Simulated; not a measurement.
## CsSnI3, response to strain

Start from CsSnI3 in the cubic perovskite structure (space group Pm-3m, No. 221; a = 6.271 Å). Axes: x, y, z lie along the cube axes.

Strains are applied to the cell and any free atomic positions relax; under biaxial strain the out-of-plane vector relaxes too.

The values are results of PBE (plane waves to 420 eV, PAW, spin-orbit coupling left out), not measurements.

Before the change:

```
Property   Result
--------  -------
Band gap  0.45 eV
```

### Question
The aim is a band gap between 0.09 eV and 0.16 eV. Which of these changes reaches it?
A. biaxial strain −3.00 %, plane normal [001], relaxed out of plane
B. biaxial strain −0.60 %, plane normal [001], relaxed out of plane
C. biaxial strain −1.20 %, plane normal [001], relaxed out of plane
D. biaxial strain −2.40 %, plane normal [001], relaxed out of plane

### Answer
D, biaxial strain −2.40 %, plane normal [001], relaxed out of plane. It gives 0.12 eV; biaxial strain −1.20 %, plane normal [001], relaxed out of plane gives 0.29 eV; biaxial strain −3.00 %, plane normal [001], relaxed out of plane gives zero; biaxial strain −0.60 %, plane normal [001], relaxed out of plane gives 0.37 eV. Changes not listed may reach it too

Spin-orbit coupling, missing from the scalar runs, can matter with I. No phonon test of stability was made. All final runs are without spin polarisation. Many cubic perovskites are stable only at high temperature; tilts and polar distortions were not tested. Gaps under 0.05 eV, about the width of the smearing, are given as zero. The zero or small gap of CsSnI3 under biaxial strain −1.20 %, plane normal [001], relaxed out of plane, CsSnI3 under biaxial strain −3.00 %, plane normal [001], relaxed out of plane and CsSnI3 under biaxial strain −2.40 %, plane normal [001], relaxed out of plane can change with the level of theory.

The program is a code for electronic structure.
